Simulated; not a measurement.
Start of a relaxation of (GaSb)1/(InAs)1 zinc blende (001) superlattice on InP:

```xyz
4
Lattice="4.2147 0.0000 0.0000 0.0000 4.2147 0.0000 0.0000 0.0000 6.3720" Properties=species:S:1:pos:R:3 pbc="T T T"
Ga     0.0000     0.0000     0.0000
Sb     2.1074     0.0000     1.5994
In     2.1074     2.1074     3.1923
As     0.0000     2.1074     4.7790
```

Calculation: PBE (plane waves to 420 eV, PAW). Scalar-relativistic, without spin–orbit coupling. Its k-point mesh 7×7×5, Fermi–Dirac width 0.01 eV.

Held fixed: cell quantities a, b, angles; free forces relaxed under 0.02 eV/Å.

Q: What does it relax into, and how much energy is released?

A: The energy falls by 0.292 eV, and the end has space group Pmm2, which the start had and the run cannot lower.

```xyz
4
Lattice="4.2147 0.0000 0.0000 0.0000 4.2147 0.0000 0.0000 0.0000 6.4422" Properties=species:S:1:pos:R:3 pbc="T T T"
Ga     0.0000     0.0000    -0.0995
Sb     2.1074     0.0000     1.4930
In     2.1074     2.1074     3.3339
As     0.0000     2.1074     4.9487
```
